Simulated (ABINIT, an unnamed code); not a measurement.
An unnamed-code input for a self-consistent single point of CrO2 (P4_2/mnm, 6 atoms in the cell) (DFT, PBE, plane waves, PAW files):

Unnamed-code input:
```yaml
crystal:
  lattice:
    - [4.45151800, 0.00000000, 0.00000000]
    - [0.00000000, 4.45151800, 0.00000000]
    - [0.00000000, 0.00000000, 2.94186300]
  atoms:
    - { symbol: Cr, position: [0.00000000, 0.00000000, 0.50000000], spin: 3.0 }
    - { symbol: Cr, position: [0.50000000, 0.50000000, 0.00000000], spin: 3.0 }
    - { symbol: O, position: [0.19726000, 0.19726000, 0.00000000] }
    - { symbol: O, position: [0.80274000, 0.80274000, 0.00000000] }
    - { symbol: O, position: [0.30274000, 0.69726000, 0.50000000] }
    - { symbol: O, position: [0.69726000, 0.30274000, 0.50000000] }
basis:
  ecutwfc: 30.9 Ry
kpoints:
  mp_grid: { grid: [5, 5, 7] }
hamiltonian:
  xc: pbe
  pseudopotentials: { paw: { folder: ./paw }, kind: paw }
magnetization:
  spin_polarized: true
scf:
  occupations: { method: fermi_dirac, width: 0.0073 Ry }
output:
  forces: true
  eigenvalues: true
  stress: true
```

Problem. Give the ABINIT input for the same structure, mesh, smearing and functional.

Solution. This is the input that was run; spellings and numerical settings could be chosen otherwise.

```
# CrO2, JTH v2.0 PBE PAW
pp_dirpath "./"
pseudos "Cr.GGA_PBE-JTH.xml, O.GGA_PBE-JTH.xml"
acell 4.4515180000 4.4515180000 2.9418630000 Angstrom
rprim
         1.0000000000    0.0000000000    0.0000000000
         0.0000000000    1.0000000000    0.0000000000
         0.0000000000    0.0000000000    1.0000000000
natom 6
ntypat 2
znucl 24 8
typat 1 1 2 2 2 2
xred
         0.0000000000    0.0000000000    0.5000000000
         0.5000000000    0.5000000000    0.0000000000
         0.1972600000    0.1972600000    0.0000000000
         0.8027400000    0.8027400000    0.0000000000
         0.3027400000    0.6972600000    0.5000000000
         0.6972600000    0.3027400000    0.5000000000
ecut 816 eV
pawecutdg 1633 eV
pawxcdev 0
nsppol 2
spinat
      0 0 3
      0 0 3
      0 0 0
      0 0 0
      0 0 0
      0 0 0
occopt 3
tsmear 0.00367493
nband 37
kptopt 1
ngkpt 5 5 7
nshiftk 1
shiftk 0 0 0
nstep 60
tolvrs 1.0e-11
prtwf 0
prtden 0
enunit 1
```

Basis, cutoffs, solver keys and any potentials are the target program's own. This input uses DFT, PBE, plane waves, PAW (JTH v2.0 PBE PAW). The width in Ry is rounded to four decimals.

The starting cell comes from a database of computed structures (which also holds hypothetical and non-ambient phases and stackings), without a prior relaxation at this level. Its lattice was rescaled by a random factor within 2.5 % of one.
